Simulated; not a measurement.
Ru (model structure, started from the fcc type, Fm-3m, No. 225, 1 atoms in the cell): lattice parameter a by level of theory

No measured value is used here.

```tsv
level (code)	value (Å)
LDA	3.746
PBE	3.811
PBE-D3(BJ)	3.780
r²SCAN+rVV10	3.775
```

Cutoffs differ between the levels. The program's density-functional and Hartree–Fock values are scalar-relativistic unless marked +SOC, with PAW data made under PBE.

A model structure was made by putting elements into a prototype or built by hand; it is no filed structure, need not be a known phase, and can be a saddle point held by its symmetry.

The program is an electronic-structure code.
